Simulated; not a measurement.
Step 1 of the relaxation of C on the N site in Mo2N (I4_1/amd), charge 0: positions (Å) and forces (eV/Å). Level of theory: PBE, PAW (plane waves to 420 eV). 4×4×5 shifted k-points, no spin polarisation. The relaxation began from host sites. No random moves were made, so the site's symmetry is held.

```
48
Lattice="8.5078 0.0000 0.0000 0.0000 8.5078 0.0000 0.0000 0.0000 8.0264" Properties=species:S:1:pos:R:3:forces:R:3 pbc="T T T"
Mo     0.0000     0.0000     1.9194    0.0000    0.0000    0.2364
Mo     0.0000     0.0000     6.1070    0.0000    0.0000   -0.2364
Mo     0.0000     2.1270     0.0872    0.0000    0.0611    0.0413
Mo     0.0000     2.1270     3.9260    0.0000   -0.2057    0.1801
Mo     2.1270     0.0000     4.1004   -0.2057    0.0000   -0.1801
Mo     2.1270     0.0000     7.9392    0.0611    0.0000   -0.0413
Mo     2.1270     2.1270     2.0938    0.0178    0.0060    0.0090
Mo     2.1270     2.1270     5.9326    0.0060    0.0178   -0.0090
C      0.0000     0.0000     4.0132    0.0000    0.0000    0.0000
N      0.0000     2.1270     6.0198    0.0000    0.0095    0.0094
N      2.1270     0.0000     2.0066    0.0095    0.0000   -0.0094
N      2.1270     2.1270     0.0000    0.0128    0.0128    0.0000
Mo     0.0000     4.2539     1.9194    0.0000    0.0000    0.0007
Mo     0.0000     4.2539     6.1070    0.0000    0.0000   -0.0274
Mo     0.0000     6.3809     0.0872    0.0000   -0.0611    0.0413
Mo     0.0000     6.3809     3.9260    0.0000    0.2057    0.1801
Mo     2.1270     4.2539     4.1004   -0.0233    0.0000   -0.0162
Mo     2.1270     4.2539     7.9392    0.0062    0.0000   -0.0263
Mo     2.1270     6.3809     2.0938    0.0178   -0.0060    0.0090
Mo     2.1270     6.3809     5.9326    0.0060   -0.0178   -0.0090
N      0.0000     4.2539     4.0132    0.0000    0.0000    0.0692
N      0.0000     6.3809     6.0198    0.0000   -0.0095    0.0094
N      2.1270     4.2539     2.0066   -0.0138    0.0000   -0.0158
N      2.1270     6.3809     0.0000    0.0128   -0.0128    0.0000
Mo     4.2539     0.0000     1.9194    0.0000    0.0000    0.0274
Mo     4.2539     0.0000     6.1070    0.0000    0.0000   -0.0007
Mo     4.2539     2.1270     0.0872    0.0000    0.0062    0.0263
Mo     4.2539     2.1270     3.9260    0.0000   -0.0233    0.0162
Mo     6.3809     0.0000     4.1004    0.2057    0.0000   -0.1801
Mo     6.3809     0.0000     7.9392   -0.0611    0.0000   -0.0413
Mo     6.3809     2.1270     2.0938   -0.0178    0.0060    0.0090
Mo     6.3809     2.1270     5.9326   -0.0060    0.0178   -0.0090
N      4.2539     0.0000     4.0132    0.0000    0.0000   -0.0692
N      4.2539     2.1270     6.0198    0.0000   -0.0138    0.0158
N      6.3809     0.0000     2.0066   -0.0095    0.0000   -0.0094
N      6.3809     2.1270     0.0000   -0.0128    0.0128    0.0000
Mo     4.2539     4.2539     1.9194    0.0000    0.0000    0.0187
Mo     4.2539     4.2539     6.1070    0.0000    0.0000   -0.0187
Mo     4.2539     6.3809     0.0872    0.0000   -0.0062    0.0263
Mo     4.2539     6.3809     3.9260    0.0000    0.0233    0.0162
Mo     6.3809     4.2539     4.1004    0.0233    0.0000   -0.0162
Mo     6.3809     4.2539     7.9392   -0.0062    0.0000   -0.0263
Mo     6.3809     6.3809     2.0938   -0.0178   -0.0060    0.0090
Mo     6.3809     6.3809     5.9326   -0.0060   -0.0178   -0.0090
N      4.2539     4.2539     4.0132    0.0000    0.0000    0.0000
N      4.2539     6.3809     6.0198    0.0000    0.0138    0.0158
N      6.3809     4.2539     2.0066    0.0138    0.0000   -0.0158
N      6.3809     6.3809     0.0000   -0.0128   -0.0128    0.0000
```

The cell's energy here lies 0.072 eV above the relaxed end, reached after 8 steps.
